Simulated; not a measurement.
Sn under a change: strain tensor (xx, yy, zz, yz, xz, xy) = (−0.67, −1.79, +1.68, +0.98, +0.14, −0.49) %

The parent structure is Sn in the diamond structure (space group Fd-3m, No. 227; a = 6.567 Å). Axes: x, y, z lie along the cube axes.

Perturbation: strain tensor (xx, yy, zz, yz, xz, xy) = (−0.67, −1.79, +1.68, +0.98, +0.14, −0.49) %; the atoms relax in the strained cell.

All numbers come from DFT with r2SCAN, PAW potentials and a 500 eV plane-wave cutoff, no spin-orbit coupling. Γ-centred 12×12×12 mesh, Fermi–Dirac width 0.05 eV.

The volume per atom shrinks by 0.29 Å³ (35.40 Å³ → 35.11 Å³) and the space group changes from Fd-3m (No. 227) to P-1 (No. 2). The shortest interatomic distance shrinks by 0.017 Å (2.843 Å → 2.826 Å) and the energy grows by 4.4 meV/atom. The pressure (mean of the normal stresses, compression positive) goes from zero to 0.4 GPa and the band gap is still zero. The largest internal atomic displacement amounts to 0.012 Å and the stress (xx, yy, zz, yz, xz, xy; compression positive) is (0.5, 0.9, -0.3, -0.6, -0.1, 0.3) GPa (rough).

Final structure:

```
CELL_PARAMETERS angstrom
     -0.01149     3.25677     3.37070
      3.26580     0.01625     3.34296
      3.24544     3.20867     0.03661
ATOMIC_POSITIONS crystal
  Sn 0.25215 0.24943 0.24735
  Sn 0.99785 0.00057 0.00265
```

Without a gap, meshes like the base's 12×12×12 leave anisotropic stresses uncertain by several tenths of a GPa, and small strain energies with them. Whether these cells are dynamically stable was not tested.
